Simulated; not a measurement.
Take PbTe in the rock salt structure (space group Fm-3m, No. 225; a = 6.569 Å) as the base. Axes: x, y, z lie along the cube axes.

The values are results of Kohn–Sham DFT with the PBE functional, run with PAW and 420 eV plane waves, no spin-orbit coupling, not measurements.

For the base:

- Hole mass: 0.49 mₑ along k, 0.092 mₑ across (at L)
- Band gap: 0.83 eV
- Smallest direct gap: 0.83 eV

It is then changed as follows: a pure shear with ε_xy = ε_yx = 0.0029; the atoms relax in the strained cell.

### Question
Estimate the effect on the hole mass.

### Answer
The hole mass becomes 0.48 mₑ along k, 0.092 mₑ across (at L) (base: 0.49 mₑ along k, 0.092 mₑ across (at L)).

### Question
Predict the new band gap.

### Answer
The band gap decreases by 0.03 eV, from 0.83 eV to 0.80 eV.

### Question
Estimate the effect on the stress.

### Answer
The stress (xx, yy, zz, yz, xz, xy; compression positive) is (0.00, 0.00, -0.01, 0.00, 0.00, -0.08) GPa.

### Question
Predict the new smallest direct gap.

### Answer
The smallest direct gap remains 0.83 eV.

Spin-orbit coupling, missing from the scalar runs, can matter with Pb and Te. Masses are band curvatures over ±0.01 Å⁻¹ around the edge. Along k means along the line from Γ to the band edge. No phonon test of stability was made.
